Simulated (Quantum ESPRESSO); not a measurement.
Output of a Quantum ESPRESSO run (abridged):

```
     G-vector sticks info
     --------------------
     sticks:   dense  smooth     PW     G-vecs:    dense   smooth      PW
     Sum        2803    2233    637                69391    49677    7373

     bravais-lattice index     =            0
     lattice parameter (alat)  =      14.2561  a.u.
     unit-cell volume          =    1454.0525 (a.u.)^3
     number of atoms/cell      =            8
     number of atomic types    =            2
     number of electrons       =        64.00
     number of Kohn-Sham states=           38
     kinetic-energy cutoff     =      40.0000  Ry
     charge density cutoff     =     200.0000  Ry
     scf convergence threshold =      1.0E-10
     mixing beta               =       0.7000
     number of iterations used =            8  plain     mixing
     Exchange-correlation=  SLA  PZ   NOGX NOGC
                           (   1   1   0   0   0   0   0)

     crystal axes: (cart. coord. in units of alat)
               a(1) = (   1.000000   0.000000   0.000000 )
               a(2) = (  -0.500000   0.866025   0.000000 )
               a(3) = (   0.000000   0.000000   0.579490 )

     reciprocal axes: (cart. coord. in units 2 pi/alat)
               b(1) = (  1.000000  0.577350 -0.000000 )
               b(2) = (  0.000000  1.154701  0.000000 )
               b(3) = (  0.000000 -0.000000  1.725655 )

     ./la_lda_v1.uspp.F.UPF
     Pseudo is Ultrasoft + core correction, Zval = 11.0
     Using radial grid of  995 points,  8 beta functions with:
     Q(r) pseudized with  8 coefficients,  rinner =    1.700   1.700   1.700
                                                       1.700   1.700   1.700
                                                       1.700

     ./cl_lda_v1.4.uspp.F.UPF
     Pseudo is Ultrasoft + core correction, Zval =  7.0
     Using radial grid of  909 points,  6 beta functions with:
     Q(r) pseudized with  8 coefficients,  rinner =    1.300   1.300   1.300
                                                       1.300   1.300

     atomic species   valence    mass     pseudopotential
     La               11.00   138.90550     La( 1.00)
     Cl                7.00    35.45000     Cl( 1.00)

     No symmetry found

   Cartesian axes

     site n.     atom                  positions (alat units)
         1        La     tau(   1) = (   0.4989275   0.2855675   0.4326271  )
         2        La     tau(   2) = (  -0.0024740   0.5763104   0.1507839  )
         3        Cl     tau(   3) = (   0.2647295   0.6061251   0.4411856  )
         4        Cl     tau(   4) = (   0.2308205   0.2636658   0.1391623  )
         5        Cl     tau(   5) = (   0.6114825   0.5310095   0.1443018  )
         6        Cl     tau(   6) = (  -0.1102685   0.3351891   0.4306992  )
         7        Cl     tau(   7) = (  -0.1510480   0.7960973   0.4291519  )
         8        Cl     tau(   8) = (   0.6578305   0.0701368   0.1500497  )

     number of k points=     8  Gaussian smearing, width (Ry)=  0.0007
                       cart. coord. in units 2pi/alat
        k(    1) = (   0.0000000   0.0000000   0.0000000), wk =   0.1666667
        k(    2) = (   0.0000000   0.0000000   0.5752182), wk =   0.3333333
        k(    3) = (   0.0000000  -0.5773503   0.0000000), wk =   0.1666667
        k(    4) = (   0.0000000  -0.5773503   0.5752182), wk =   0.3333333
        k(    5) = (   0.5000000  -0.2886751   0.0000000), wk =   0.1666667
        k(    6) = (  -0.5000000  -0.2886751   0.0000000), wk =   0.1666667
        k(    7) = (   0.5000000  -0.2886751   0.5752182), wk =   0.3333333
        k(    8) = (  -0.5000000  -0.2886751   0.5752182), wk =   0.3333333

     Dense  grid:    69391 G-vectors     FFT dimensions: (  72,  72,  40)

     Smooth grid:    49677 G-vectors     FFT dimensions: (  60,  60,  36)

     Initial potential from superposition of free atoms

     starting charge      63.9426, renormalised to      64.0000

     negative rho (up, down):  2.539E-01 0.000E+00

     Self-consistent Calculation

     iteration #  1     ecut=    40.00 Ry     beta= 0.70
     Davidson diagonalization with overlap
     ethr =  1.00E-02,  avg # of iterations =  1.0

     Threshold (ethr) on eigenvalues was too large:
     Diagonalizing with lowered threshold

     Davidson diagonalization with overlap
     ethr =  2.61E-04,  avg # of iterations =  3.0

     negative rho (up, down):  2.396E-01 0.000E+00

     total energy              =    -405.52749383 Ry
     estimated scf accuracy    <       0.16329906 Ry

     iteration #  2     ecut=    40.00 Ry     beta= 0.70
     Davidson diagonalization with overlap
     ethr =  2.55E-04,  avg # of iterations =  3.9

     negative rho (up, down):  2.232E-01 0.000E+00

     total energy              =    -405.56957497 Ry
     estimated scf accuracy    <       0.05576040 Ry

     iteration #  3     ecut=    40.00 Ry     beta= 0.70
     Davidson diagonalization with overlap
     ethr =  8.71E-05,  avg # of iterations =  3.8

     negative rho (up, down):  2.185E-01 0.000E+00

     total energy              =    -405.58099925 Ry
     estimated scf accuracy    <       0.00148938 Ry

   [... 9 blocks of this kind left out ...]

     iteration # 13     ecut=    40.00 Ry     beta= 0.70
     Davidson diagonalization with overlap
     ethr =  1.66E-12,  avg # of iterations =  2.0

     negative rho (up, down):  2.185E-01 0.000E+00

     total energy              =    -405.58223019 Ry
     estimated scf accuracy    <          5.8E-10 Ry

     iteration # 14     ecut=    40.00 Ry     beta= 0.70
     Davidson diagonalization with overlap
     ethr =  9.07E-13,  avg # of iterations =  4.0

     negative rho (up, down):  2.185E-01 0.000E+00

     End of self-consistent calculation

          k = 0.0000 0.0000 0.0000 (  6227 PWs)   bands (ev):

   -27.0773 -27.0031 -11.2566 -11.2111 -10.8493 -10.8413 -10.6239 -10.5525
    -9.7284  -8.8617  -8.7751  -8.7521  -8.3854  -8.3711   0.8518   1.1644
     1.4976   1.5194   1.8748   1.9336   1.9973   2.2255   2.2386   2.3383
     2.3717   2.4111   2.9628   2.9965   3.3737   3.7677   3.7987   3.8346
     7.6724   7.7380   7.7402   7.7649   7.8543   7.8713

          k = 0.0000 0.0000 0.5752 (  6208 PWs)   bands (ev):

   -27.0670 -26.9932 -11.2098 -11.1743 -11.0207 -10.9703 -10.7720 -10.7551
    -8.9509  -8.9073  -8.8555  -8.6945  -8.6685  -8.4735   1.1244   1.1992
     1.2419   1.4328   1.4681   1.8176   2.1987   2.2651   2.2785   2.3397
     2.8014   2.9156   2.9551   3.1324   3.2169   3.2594   3.4814   3.5233
     7.6376   7.6812   7.8030   7.8049   7.8247   7.8300

   [... 6 blocks of this kind left out ...]

     the Fermi energy is     5.7745 ev

!    total energy              =    -405.58223019 Ry
     estimated scf accuracy    <          4.7E-11 Ry
     smearing contrib. (-TS)   =      -0.00000000 Ry
     internal energy E=F+TS    =    -405.58223019 Ry

     The total energy is F=E-TS. E is the sum of the following terms:
     one-electron contribution =     -65.63556398 Ry
     hartree contribution      =      59.61270347 Ry
     xc contribution           =    -154.20316620 Ry
     ewald contribution        =    -245.35620348 Ry

     convergence has been achieved in  14 iterations

     negative rho (up, down):  2.185E-01 0.000E+00

     Forces acting on atoms (cartesian axes, Ry/au):

     atom    1 type  1   force =     0.00140002    0.00636563    0.00130807
     atom    2 type  1   force =     0.00692358    0.00132655   -0.00776784
     atom    3 type  2   force =    -0.00892581   -0.01203733   -0.00470753
     atom    4 type  2   force =     0.01382400    0.00503097    0.00500740
     atom    5 type  2   force =    -0.00137228   -0.01316386   -0.00066384
     atom    6 type  2   force =    -0.00304114    0.01058095    0.00521567
     atom    7 type  2   force =     0.00493214   -0.00552327    0.00742836
     atom    8 type  2   force =    -0.01374051    0.00742035   -0.00582029

     Total force =     0.036800     Total SCF correction =     0.000014

     negative rho (up, down):  2.185E-01 0.000E+00
          total   stress  (Ry/bohr**3)                   (kbar)     P=      -40.58
  -0.00027505   0.00000094  -0.00001443          -40.46        0.14       -2.12
   0.00000094  -0.00026566  -0.00001247            0.14      -39.08       -1.83
  -0.00001443  -0.00001247  -0.00028683           -2.12       -1.83      -42.19

   JOB DONE.
```

Q: What input produced this log?

A: Other spellings and defaults could give the same log, and not every line can be read from it. The input that was run (DFT, LDA (PZ), plane waves, GBRV 1.5 ultrasoft (LDA) pseudopotentials):

```fortran
&CONTROL
  calculation = 'scf',
  prefix = 'lacl3',
  outdir = './work',
  pseudo_dir = './',
  tprnfor = .true.,
  tstress = .true.,
/
&SYSTEM
  ibrav = 0,
  nat = 8,
  ntyp = 2,
  ecutwfc = 40,
  ecutrho = 200,
  occupations = 'smearing',
  smearing = 'gauss',
  degauss = 0.000734986,
/
&ELECTRONS
  conv_thr = 1.0d-10,
/
ATOMIC_SPECIES
La   138.9055  la_lda_v1.uspp.F.UPF
Cl    35.4500  cl_lda_v1.4.uspp.F.UPF
ATOMIC_POSITIONS {angstrom}
La    3.7639140493    2.1543243275    3.2637432792
La   -0.0186638807    4.3476916797    1.1375155077
Cl    1.9971219953    4.5726137365    3.3283086211
Cl    1.7413121602    1.9890970693    1.0498414653
Cl    4.6130300948    4.0059410807    1.0886138952
Cl   -0.8318666667    2.5286695801    3.2491986998
Cl   -1.1395076225    6.0057658352    3.2375263142
Cl    4.9626798703    0.5291126911    1.1319765891
K_POINTS {automatic}
2 2 3  0 0 0
CELL_PARAMETERS {angstrom}
   7.5440100000     0.0000000000     0.0000000000
  -3.7720050000     6.5333040000     0.0000000000
   0.0000000000     0.0000000000     4.3716800000
```

The starting cell comes from a database of computed structures (which also holds hypothetical and non-ambient phases and stackings), without a prior relaxation at this level. Its atoms were displaced at random from the sites of space group no. 176. With a pressure of about -4 GPa the cell is away from its equilibrium volume at this level.
